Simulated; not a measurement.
Consider the following.

```xyz
2
Lattice="0.0183 2.8509 2.8509 2.8509 0.0183 2.8509 2.8509 2.8509 0.0183" Properties=species:S:1:pos:R:3 pbc="T T T"
Al    -0.0027    -0.0027    -0.0027
As     4.2928     4.2928     4.2928
```

Method: PBEsol with spin-orbit coupling, rigid bands (plane waves, PAW). Condition of this run: uniaxial stress along [111] of -1 GPa (compression positive) (the target of the relaxation). Cell: cell and atoms relaxed with PBEsol, then loaded as said.

Task: What conductivity effective mass (n e² τ/σxx, x along a cube axis) do dilute electrons have at 300 K?

Result: 0.33 mₑ.

Task: Predict the conductivity mass of dilute holes at 300 K from the same diagonal element (n e² τ/σxx), and say whether holes are heavier along [111] or across it.

Result: 0.55 mₑ from σxx. The off-diagonal elements of σ are negative, so holes conduct worse, and are heavier, along [111] than across it.

Task: And the band gap?

Result: 1.23 eV at this level; semilocal functionals usually fall short of the measured gap.

Rigid bands, one relaxation time for all states, no polarons.
